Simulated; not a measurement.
```
CELL_PARAMETERS angstrom
      4.30286     0.00000     0.00000
     -2.15143     3.72638     0.00000
      0.00000     0.00000     7.01907
ATOMIC_POSITIONS crystal
  Cd 0.66667 0.33333 0.50004
  Cd 0.33333 0.66667 0.00004
  Se 0.66667 0.33333 0.87582
  Se 0.33333 0.66667 0.37582
```

 

Problem. List the harmonic phonon frequencies (cm⁻¹; finite displacements on a 6×6×2 mesh, PBEsol density-functional theory (plane waves, PAW), k mesh 6×6×4) at q = (0.000, 0.333, -0.500), (0.000, -0.500, -0.500), (0.000, 0.333, 0.000), in fractions of this cell's reciprocal vectors. At Γ leave out the LO-TO shift.

Solution. 
- (0.000, 0.333, -0.500): 40, 40, 42, 42, 113, 113, 176, 176, 176, 176, 186, 186
- (0.000, -0.500, -0.500): 38, 38, 40, 40, 128, 128, 176, 176, 178, 178, 182, 182
- (0.000, 0.333, 0.000): 30, 40, 41, 58, 93, 126, 168, 171, 173, 179, 188, 193

The PAW data sets were generated under PBE and serve the other functionals too.

The program is a code for electronic structure.
